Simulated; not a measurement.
Start from SrTiO$_{3}$ in the cubic perovskite structure (space group Pm-3m, No. 221).

```xyz
5
Lattice="3.8542 0.0000 0.0000 0.0000 3.8542 0.0000 0.0000 0.0000 3.8542" Properties=species:S:1:pos:R:3 pbc="T T T"
Sr     0.0000     0.0000     0.0000
Ti     1.9271     1.9271     1.9271
O      1.9271     0.0000     1.9271
O      0.0000     1.9271     1.9271
O      1.9271     1.9271     0.0000
```

Cartesian axes are those of the cell as printed.

Computed with LDA/PAW, no SOC.

Before the change:

```
Quantity                          Value
-----------------------------  --------
Pressure                       0.00 GPa
Shortest interatomic distance   1.927 Å
```

Perturbation: uniaxial strain ε_zz = −3.00 %, all other strain components held at zero, atoms relaxed at fixed cell.

### Question
What does the calculation give for the pressure after the change?

### Answer
The pressure (mean of the normal stresses, compression positive) goes from zero to 6.88 GPa.

### Question
What does the calculation give for the energy relative to the base after the change?

### Answer
The energy increases by 14 meV/atom.

Whether these cells are dynamically stable was not tested. All final runs are without spin polarisation. Many cubic perovskites are stable only at high temperature; tilts and polar distortions were not tested.
